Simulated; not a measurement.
## N on the 1x1 (111) surface of fcc Pd, one in a 2x2 cell, started at the site 'hollow Pd-Pd-Pd over Pd at depth 4.5 Å'

The numbers are results of r2SCAN, at the PBE geometry (plane waves to 500 eV, PAW), not measurements.

Set-up: 17 atoms, 6.8 Å thick at the start under the adsorbate (thin: gaps and levels are the slab's own); mesh 6x6x1; 0.1 eV smearing; dipole correction on; single point; on the structure that PBE left under its start's symmetry; no spin, no spin-orbit, no U, no dispersion correction. At the end it is bonded to 3 Pd. In PBE it is, or lies within 0.03 eV of, the lowest of the starts that converged; the order may differ at this level.

```yaml
adsorption energy against ½ N2(g) at the same level: 5.8 kcal/mol
work_function_of_the_top_face: 5.61 eV
change_of_the_work_function: 0.38 eV
change_of_the_step_from_the_bottom_to_the_top_vacuum_level_against_the_clean_slab: 0.37 eV
height of the binding atom over the mean of the host atoms within 0.3 Å of the top one: 1.014 Å
nearest_host_atoms_of_the_binding_atom: Pd at 1.90 Å, Pd at 1.90 Å, Pd at 1.90 Å
cost: very roughly 3 core-minutes
```

A negative adsorption energy means that the adsorbate is more stable on the surface than in its reference.
